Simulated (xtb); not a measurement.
xtb 6.7.1, GFN2-xTB: Ca(OH)(nacnac)(tmeda) (CC1=CC(C)=[N](C)->[Ca]2([OH])([N]1C)<-[N](C)(C)CC[N]->2(C)C), 49 atoms. The geometry is a generated start, not checked to be a minimum at this level.

| Item | Value |
|---|---|
| run flags | --grad |
| method | GFN2-xTB |
| --acc | 1 (default) |
| --etemp (K) | 300 (default) |
| basis functions | 112 |
| valence electrons | 110 |

One run each on 1 thread. Values of broydamp tried: 0.02, 0.05, 0.1, 0.2, 0.4 (default), 0.6, 0.8, 1.

Question: Predict the course of the SCC iterations along this series.

Answer: Fewest SCC iterations, within one of each other: 0.2 with 14, 0.4 (default) with 14, 0.6 with 15. The count rises to 24 at 0.02. All converge to one solution.

```
broydamp       SCC iterations            end
-------------  --------------  -------------
0.02                       24  same solution
0.05                       20  same solution
0.1                        18  same solution
0.2                        14  same solution
0.4 (default)              14  same solution
0.6                        15  same solution
0.8                        19  same solution
1                          20  same solution
```
